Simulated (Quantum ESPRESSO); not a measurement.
A user runs Quantum ESPRESSO on LaSi2Pt (Cmcm, 8 atoms in the cell) and asks whether the run is sound. The aim is a self-consistent single point with DFT, LDA (PZ), plane waves, GBRV 1.5 ultrasoft (LDA) pseudopotentials.

Cell that was meant: a = 8.7329 Å, b = 8.7329 Å, c = 4.2733 Å, α = 90.00°, β = 90.00°, γ = 151.16°.

Part of the input:

```fortran
/
&SYSTEM
 ibrav = 0
 nat = 7
 ntyp = 3
 ecutwfc = 40
 ecutrho = 320
```

Output, abridged:

```
     Message from routine setup:
     using ibrav=0 with symmetry is DISCOURAGED, use correct ibrav instead
     G-vector sticks info
   [... lines left out ...]
        k(    2) = (   0.0000000   0.0000000   0.5108930), wk =   0.0625000
        k(    3) = (   0.0000000   0.0000000  -1.0217859), wk =   0.0312500
   [... 18 lines left out ...]

     Dense  grid:   102533 G-vectors     FFT dimensions: (  96,  96,  48)

     Smooth grid:    36269 G-vectors     FFT dimensions: (  72,  72,  36)

     Initial potential from superposition of free atoms

     starting charge      53.4403, renormalised to      54.0000

     negative rho (up, down):  3.493E-01 0.000E+00
     Self-consistent Calculation

     iteration #  1     ecut=    40.00 Ry     beta= 0.70

---- Real-time Memory Report at c_bands before calling an iterative solver
           970 MiB given to the printing process from OS
           144 MiB allocation reported by mallinfo(arena+hblkhd)
------------------

     negative rho (up, down):  2.846E-01 0.000E+00

     total energy              =    -452.78307508 Ry
     estimated scf accuracy    <       2.05216648 Ry

     iteration #  2     ecut=    40.00 Ry     beta= 0.70

   [... lines left out ...]
           169 MiB allocation reported by mallinfo(arena+hblkhd)
------------------

     negative rho (up, down):  2.968E-01 0.000E+00

     total energy              =    -454.11703495 Ry
     estimated scf accuracy    <          7.6E-10 Ry

     iteration # 17     ecut=    40.00 Ry     beta= 0.70

---- Real-time Memory Report at c_bands before calling an iterative solver
          1061 MiB given to the printing process from OS
           169 MiB allocation reported by mallinfo(arena+hblkhd)
------------------

     negative rho (up, down):  2.968E-01 0.000E+00
     End of self-consistent calculation

     the Fermi energy is    10.3158 ev

!    total energy              =    -454.11703495 Ry
     estimated scf accuracy    <          9.2E-12 Ry
     smearing contrib. (-TS)   =       0.00072949 Ry
     internal energy E=F+TS    =    -454.11776444 Ry

     convergence has been achieved in  17 iterations

     negative rho (up, down):  2.968E-01 0.000E+00

     Forces acting on atoms (cartesian axes, Ry/au):

     atom    1 type  1   force =     0.00000000    0.01876424    0.00000000
     atom    2 type  1   force =     0.00000000    0.03218203    0.00000000
     atom    3 type  2   force =     0.00000000   -0.01282948    0.00000000
     atom    4 type  2   force =     0.00000000   -0.01119373    0.00000000
   [... lines left out ...]
     Total force =     0.048031     Total SCF correction =     0.000004
   [... lines left out ...]

     negative rho (up, down):  2.968E-01 0.000E+00
          total   stress  (Ry/bohr**3)                   (kbar)     P=      -70.48
  -0.00053129  -0.00000000   0.00000000          -78.16       -0.00        0.00
   0.00000000  -0.00034301   0.00000000            0.00      -50.46        0.00
   0.00000000   0.00000000  -0.00056298            0.00        0.00      -82.82

   JOB DONE.
```

Q: Is anything amiss in this input, and did it matter?

A: The run is not sound. The fault is an atom count that does not match the list of atoms. The program trusts the stated count: too many runs off the end of the list, too few drops the atoms left over at the end of the list, here the second Pt, with only a warning. To fix it, make the count match the list. The run converged in 17 iterations without an error; against the sound input the pressure goes from -5.50 to -7.05 GPa and the largest force goes from 0.244 to 0.827 eV/Å. The full log also holds: “Warning: card PT    0.2490387536    0.3495874212    0.1223348213 ignored”.

An input that runs soundly differs in these lines (not the only fix; some lines may just follow from the change or write a value another way):
```diff
- nat = 7
+ nat = 8
```

With that input, the run converged in 14 iterations: free energy E − TS -9050.4475 eV; Fermi level (on the code's own zero) 13.01 eV; pressure -5.50 GPa; largest force (vector length) 0.244 eV/Å (DFT, LDA (PZ), plane waves, GBRV 1.5 ultrasoft (LDA) pseudopotentials).

On the sound input: the starting cell comes from a database of computed structures (which also holds hypothetical and non-ambient phases and stackings), without a prior relaxation at this level. Spin polarisation is off. With a pressure of about -5 GPa the cell is away from its equilibrium volume at this level. Without a gap this mesh is coarse (it stands for a supercell whose shortest vector is 17 Å).
